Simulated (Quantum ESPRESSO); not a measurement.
## Convergence study of shifted k-point meshes for PbTe (I4mm, 2 atoms in the cell)

```
PbTe
1.0
    0.00000     3.22031     3.22031
    3.22031     0.00000     3.22031
    3.22031     3.22031     0.00000
Te Pb
1 1
Direct
  0.50776   0.50776   0.49224
  0.00000   0.00000   0.00000
```

Computed with PBE, GBRV 1.5 ultrasoft (PBE) pseudopotentials (plane waves; Quantum ESPRESSO).

Base settings: ecutwfc = 40 Ry; ecutrho = 200 Ry; occupations = smearing; smearing = fd; degauss = 0.0036749 Ry; potentials = {Te: te_pbe_v1.uspp.F.UPF, Pb: pb_pbe_v1.uspp.F.UPF}; K_POINTS = automatic 6 6 6 0 0 0; conv_thr = 1e-09 Ry; mixing_beta = 0.7.

Shifted meshes do not hold Γ, so a gap read on them misses any band edge there.

Only quantities that move along the ladder and can be compared are tabulated.

The count of work is k-points × plane waves × bands × iterations; it is no time. Core times come from one kind of shared machine, to one figure; runs under 30 s give none.

The starting cell has typed, rounded lattice constants, without a prior relaxation at this level. Its lattice was rescaled by up to half a per cent. One atom was moved a little off its site on purpose. Spin-orbit coupling is off.

```csv
K_POINTS,free energy less the last step's (meV/atom),pressure (GPa),largest difference of a force vector from the last step's (eV/Å),gap on the mesh (eV),count of work / last,core time / last (rough)
automatic 2 2 2 1 1 1,-285.56,0.59,0.072,2.846,0.0023,–
automatic 3 3 3 1 1 1,40.19,2.68,0.037,0.692,0.0076,–
automatic 4 4 4 1 1 1,-3.52,2.53,0.001,1.337,0.015,–
automatic 5 5 5 1 1 1,-0.24,2.48,0.002,0.698,0.030,–
automatic 6 6 6 1 1 1,-0.13,2.48,0.000,1.080,0.048,0.06
automatic 7 7 7 1 1 1,0.28,2.50,0.001,0.698,0.076,0.1
automatic 8 8 8 1 1 1,-0.19,2.48,0.000,0.930,0.11,0.10
automatic 9 9 9 1 1 1,0.08,2.49,0.000,0.698,0.16,0.2
automatic 10 10 10 1 1 1,-0.02,2.49,0.000,0.853,0.21,0.2
automatic 12 12 12 1 1 1,0.00,2.49,0.000,0.808,0.36,0.4
automatic 13 13 13 1 1 1,0.00,2.49,0.000,0.698,0.46,0.6
automatic 14 14 14 1 1 1,0.00,2.49,0.000,0.780,0.56,0.5
automatic 16 16 16 1 1 1,0.00,2.49,0.000,0.762,0.83,0.9
automatic 17 17 17 1 1 1,0.00,2.49,0.000,0.698,1.0,1
```

Coarsest K_POINTS that holds the free energy within 5 meV/atom of the last step, with all finer ones: automatic 4 4 4 1 1 1, at 0.015 of the last step's count of work; the step before is off by 40 meV/atom.

Coarsest K_POINTS that holds the pressure within 1 GPa of the last step, with all finer ones: automatic 3 3 3 1 1 1, at 0.0076 of the last step's count of work; the step before is off by 1.9 GPa.

The gap on the mesh jumps up and down from mesh to mesh; it is no smooth measure of convergence.
